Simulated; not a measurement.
# CrCuO2 under a change: strain tensor (xx, yy, zz, yz, xz, xy) = (−0.58, +3.30, −1.03, −0.48, +1.37, −1.24) %

Base system: CrCuO₂ (space group R-3m, No. 166; a = 3.0127 Å, c = 17.1117 Å (hexagonal axes); ferromagnetic). Axes: x lies along a and z along c of the hexagonal cell.

One thing is altered: the symmetric strain tensor [-0.0058 -0.0124 0.0137; -0.0124 0.0330 -0.0048; 0.0137 -0.0048 -0.0103]; the atoms relax in the strained cell.

Computed with PBE (plane waves to 420 eV, PAW, scalar-relativistic without spin-orbit coupling). k-mesh 13×13×13 (Γ-centred); smearing 0.05 eV (Fermi–Dirac).

```csv
quantity,base,changed,shift
volume per atom,11.21 Å³,11.39 Å³,+0.18 Å³
space group,R-3m (No. 166),P-1 (No. 2),–
energy relative to the base (free energy F),0 meV/atom,+9.7 meV/atom,+9.7 meV/atom
"pressure (mean of the normal stresses, compression positive)",0.0 GPa,-1.4 GPa,-1.4 GPa
band gap,1.08 eV,1.01 eV,-0.07 eV
gap character,–,"indirect, k = (0, 0.385, -0.385) in the run's primitive reciprocal basis → k = (0.385, 0.385, 0.077) in the run's primitive reciprocal basis",–
smallest direct gap,1.29 eV,1.32 eV,+0.03 eV
magnetic state,ferromagnetic,ferromagnetic,–
largest site moment,2.42 μB,2.43 μB,+0.002 μB
largest internal atomic displacement,–,0.036 Å,–
"stress (xx, yy, zz, yz, xz, xy; compression positive)",–,"(0.3, -5.7, 1.2, 0.2, -0.8, 1.9) GPa",–
```

Final structure:

```
CELL_PARAMETERS angstrom
      1.56497     0.85233     5.66163
     -1.43025     0.88969     5.62035
      0.09971    -1.82416     5.65351
ATOMIC_POSITIONS crystal
  Cu 0.00000 0.00000 0.00000
  Cr 0.50000 0.50000 0.50000
  O  0.12130 0.09884 0.10697
  O  0.87870 0.90116 0.89303
```

Stability against distortions was not tested. No Hubbard U is applied and the magnetic state is the run's own (CrCuO2 ferromagnetic); other magnetic orders, which need larger cells, were not tried and can change the gap. k-point labels follow each cell's own Brillouin zone.

The program is a code for electronic structure.
